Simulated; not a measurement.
The (000-1) surface of wurtzite ZnO, O-terminated, 2x2 with 2 OH on 4 top atoms (bottom of the slab: 2 H on 4 bottom sites)

Calculation: PBE (plane waves to 420 eV, PAW).

Set-up: 46 atoms, 14.7 Å thick at the start with caps and adatoms; mesh 4x4x1; 0.025 eV smearing; dipole correction on; 8 atoms held, the rest relaxed; no symmetry held; no spin, no spin-orbit, no U. It is one candidate, not shown to be the stable structure of the face.

The gap of the slab on its k-mesh is 0.55 eV, the highest filled level below the top vacuum level is 5.08 eV and the energy released by relaxation is 3.18 eV. The cost comes out as very roughly 21 core-minutes.
